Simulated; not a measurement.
Consider this model of amorphous In9Ga9Zn9O35F.

```
CELL_PARAMETERS angstrom
      9.36237     0.14177     0.22448
      0.14177     9.22119     0.03593
      0.22448     0.03593     9.44237
ATOMIC_POSITIONS crystal
  In 0.25387 0.20384 0.51709
  In 0.20877 0.37284 0.07601
  In 0.40998 0.38145 0.76506
  In 0.35438 0.48624 0.36783
  In 0.89979 0.78557 0.63909
  In 0.36735 0.05590 0.91919
  In 0.70346 0.97982 0.12977
  In 0.21179 0.84992 0.49328
  In 0.85818 0.63823 0.98988
  Ga 0.06949 0.94126 0.12203
  Ga 0.56426 0.78903 0.83747
  Ga 0.85229 0.36841 0.25282
  Ga 0.87731 0.26943 0.95802
  Ga 0.71258 0.09817 0.75351
  Ga 0.07186 0.05919 0.76581
  Ga 0.35884 0.05597 0.26116
  Ga 0.65840 0.63986 0.29574
  Ga 0.91179 0.10154 0.42039
  Zn 0.65198 0.30133 0.48186
  Zn 0.57365 0.36218 0.08782
  Zn 0.35861 0.72281 0.13367
  Zn 0.72409 0.47139 0.75892
  Zn 0.59340 0.93541 0.49100
  Zn 0.53578 0.64104 0.57945
  Zn 0.19930 0.71613 0.86642
  Zn 0.05995 0.43924 0.73351
  Zn 0.02979 0.65812 0.27062
  O  0.66914 0.79058 0.63836
  O  0.72957 0.08871 0.51916
  O  0.21186 0.55918 0.20929
  O  0.91144 0.30216 0.42133
  O  0.08122 0.05965 0.51933
  O  0.42723 0.34840 0.53235
  O  0.23101 0.89750 0.23540
  O  0.01501 0.75578 0.44700
  O  0.64703 0.83895 0.30622
  O  0.26224 0.16569 0.73861
  O  0.63915 0.29066 0.71163
  O  0.13688 0.84810 0.71649
  O  0.69361 0.79204 0.98544
  O  0.99181 0.32491 0.10321
  O  0.13646 0.05251 0.96945
  O  0.48303 0.03228 0.11169
  O  0.39025 0.00853 0.45225
  O  0.36295 0.68000 0.48174
  O  0.21036 0.49780 0.86184
  O  0.40835 0.29831 0.97970
  O  0.66102 0.52190 0.45573
  O  0.97591 0.25556 0.78491
  O  0.74404 0.12897 0.96203
  O  0.90064 0.58990 0.76243
  O  0.54293 0.99274 0.78624
  O  0.88316 0.98182 0.74964
  O  0.28139 0.24934 0.28004
  O  0.74968 0.43639 0.97038
  O  0.84364 0.57556 0.21728
  O  0.67586 0.27929 0.24499
  O  0.37385 0.80316 0.93923
  O  0.04009 0.75185 0.05160
  O  0.50304 0.56761 0.19484
  O  0.53194 0.58192 0.78243
  O  0.91114 0.01374 0.23274
  F  0.14994 0.42646 0.53864
```

All values below come from PBE, scalar-relativistic without spin-orbit coupling (plane waves to 420 eV, PAW). Neutral PBE cell, which sets geometry, pressure and energy: sampling: a 2×2×2 Γ-centred mesh; Fermi-Dirac width 0.02 eV; collinear spin, started from a total moment of 1 μB. The usual formal charges leave 1 electrons over, so the level spacing at the Fermi energy parts defect or band states and needn't be the band gap.

A CHGNet melt-quench gave the starting glass, which DFT then relaxed. O and F atoms were pushed apart under 1.9 Å during the dynamics, to hinder bonds among them. The hot cell started wider than the set density and was brought back towards it in steps. It is the lowest in DFT energy of 2 quenches. It is a model cell: composition and starting density were chosen by hand, and all elements were melted together. No dispersion term was used. Its density started from a set value of 5.90 and ended at 5.77 g/cm³. Cooling (nominally 260 K/ps over its main leg) ran many orders faster than in experiment, which tends to leave more defects and strain. A cell of this size samples the disorder only roughly. Volume and shape were free in the relaxation.

### Question
Give the pressure and the spacing of the highest filled and lowest empty levels.

### Answer

| Item | Value |
|---|---|
| Pressure on a 2×2×2 Γ-centred mesh | 0.13 GPa |
| Largest force and stress component on that mesh (the relaxation ran on the zone centre alone) | 0.15 eV/Å and 0.2 GPa |
| Level spacing at the Fermi energy on a 2×2×2 Γ-centred mesh (PBE) | no band gap: the nearest levels lie at 9.01 and 9.10 eV around the Fermi energy of 9.05 eV, both partly filled, and their spacing hangs on the mesh |
| Net moment | 0.00 μB |

The spare electrons fill defect levels or the bottom of the conduction band, and the levels at the Fermi energy are partly filled.

Neighbours within In-In 3.12 Å, In-Ga 2.90 Å, In-Zn 2.90 Å, In-O 2.66 Å, In-F 2.39 Å, Ga-Ga 2.68 Å, Ga-Zn 2.68 Å, Ga-O 2.48 Å, Ga-F 2.15 Å, Zn-Zn 2.68 Å, Zn-O 2.60 Å, Zn-F 2.15 Å, O-O 1.58 Å, O-F 1.48 Å, F-F 1.37 Å count as bonded. Two cations that share two anions don't count as bonded, nor two that share one unless they lie closer than In-In 3.04 Å, In-Ga 2.82 Å, In-Zn 2.82 Å, Ga-Ga 2.61 Å, Ga-Zn 2.61 Å, Zn-Zn 2.61 Å.
